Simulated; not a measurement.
Terminations of the (110) surface of silicon, measured from the surface 'H on every dangling bond'. Atoms come from or go to: Cl: ½ Cl2(g), Ge: germanium, H: ½ H2(g), Si: silicon. ΔE is the energy of forming the row's surface from that one (negative: more stable at these reservoirs); the vacuum level's shift is aligned on the shared bottom. No zero-point or thermal terms. These are constructed structures in small cells; real faces may alloy, dewet or reconstruct in larger ones, and not all known structures of the face are among them. Slabs of about 16 Å, Fermi-Dirac smearing of 0.025 eV. Bottom of the slabs: built like the top, H on every dangling bond, free. Relaxed from the named starts with such symmetry as they have, on meshes of like density; energies extrapolated to zero smearing; spin only where a row says so; no spin-orbit coupling, no U. Brackets mark spin-polarised runs, whose order is one that fits the cell. Where a second, spin-polarised start was run, the lower counts. A dash marks a value that is undefined for that row (no clear gap, or no work function of a gapped slab) or was not read reliably on its mesh.

The numbers are results of PBE (plane waves to 420 eV, PAW), not measurements.

| surface | atoms added per 1x1 | ΔE per 1x1 (eV) | shift of the vacuum level (eV) | work function (eV) |
|---|---|---|---|---|
| Ge on one of 2 atoms under the surface, Cl on every dangling bond (like top atoms buckled by 0.4 Å) | +2 Cl, +1 Ge, -2 H, -1 Si | -2.58 | 1.19 | – |
| Cl on a one-bond Si at depth 0.0 Å, H on the other 1 dangling bonds | +1 Cl, -1 H | (withheld) | 0.82 | – |
| Ge on one of 2 surface atoms, no caps | +1 Ge, -2 H, -1 Si | 1.54 | 0.28 | 4.88 |
| Ge on all surface atoms, no caps (top atoms held level by symmetry, not free to buckle as with one Ge) | +2 Ge, -2 H, -2 Si | (withheld) | 0.49 | 5.04 |
| Ge on all atoms bonded under the surface atoms, H on every dangling bond | +2 Ge, -2 Si | (withheld) | -0.05 | – |
| Ge on all surface atoms, H on every dangling bond | +2 Ge, -2 Si | (withheld) | -0.01 | – |

**Question.** What belongs in the gaps?

**Answer.** 
- Cl on a one-bond Si at depth 0.0 Å, H on the other 1 dangling bonds, ΔE per 1x1 (eV): -1.52
- Ge on all surface atoms, no caps, ΔE per 1x1 (eV): 1.86
- Ge on all atoms bonded under the surface atoms, H on every dangling bond, ΔE per 1x1 (eV): 0.12
- Ge on all surface atoms, H on every dangling bond, ΔE per 1x1 (eV): 0.35
